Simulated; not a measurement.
A geometry from early in the relaxation of the (100) surface of germanium, 1 pair of surface atoms bonded, Sb on one of 2 atoms of the third shell, no caps (bottom of the slab: built like the top, H on every dangling bond, free).

```yaml
crystal:
  lattice:
    - [8.14587, 0.00000, 0.00000]
    - [0.00000, 4.07294, 0.00000]
    - [0.00000, 0.00000, 31.00000]
  atoms:
    - { symbol: Ge, position: [0.34437, 0.00000, 0.31204] }
    - { symbol: Ge, position: [0.65559, 0.00000, 0.31207] }
    - { symbol: Ge, position: [0.25697, 0.50000, 0.35486] }
    - { symbol: Ge, position: [0.74304, 0.50000, 0.35486] }
    - { symbol: Ge, position: [0.49987, 0.50000, 0.40398] }
    - { symbol: Ge, position: [0.00001, 0.50000, 0.40163] }
    - { symbol: Ge, position: [0.50014, 0.00000, 0.45004] }
    - { symbol: Ge, position: [0.99994, 0.00000, 0.44931] }
    - { symbol: Ge, position: [0.75000, 0.00000, 0.49627] }
    - { symbol: Ge, position: [0.25000, 0.00000, 0.49627] }
    - { symbol: Ge, position: [0.75000, 0.50000, 0.54272] }
    - { symbol: Ge, position: [0.25000, 0.50000, 0.54272] }
    - { symbol: Ge, position: [0.99950, 0.50000, 0.58550] }
    - { symbol: Ge, position: [0.50051, 0.50000, 0.58888] }
    - { symbol: Sb, position: [0.00421, 0.00000, 0.63740] }
    - { symbol: Ge, position: [0.49774, 0.00000, 0.63452] }
    - { symbol: Ge, position: [0.26697, 0.00000, 0.68651] }
    - { symbol: Ge, position: [0.73972, 0.00000, 0.68388] }
    - { symbol: Ge, position: [0.33988, 0.50000, 0.73695] }
    - { symbol: Ge, position: [0.65151, 0.50000, 0.72029] }
    - { symbol: H, position: [0.29232, 0.00000, 0.26304] }
    - { symbol: H, position: [0.70758, 0.00000, 0.26306] }
```

Slab: 22 atoms, 14.8 Å thick at the start with caps and adatoms; k 4x7x1, smearing 0.025 eV, dipole-corrected; one frame; held to the start's symmetry, so lower structures may exist; spin-polarised, no spin-orbit, no U.

Task: Which of the free atoms feel forces over three tenths of the largest in PBE, and what are they? Held atoms (counted from 1): 9, 10, 11, 12.

Result: 

| atom | Fx (eV/Å) | Fy | Fz |
|---|---|---|---|
| Ge17 | 0.91 | 0.00 | 0.91 |
| Ge19 | -0.53 | 0.00 | -0.34 |
| Sb15 | 0.29 | 0.00 | 0.48 |
| Ge4 | -0.29 | 0.00 | -0.28 |
| Ge3 | 0.29 | 0.00 | -0.28 |
| Ge13 | -0.03 | 0.00 | -0.39 |
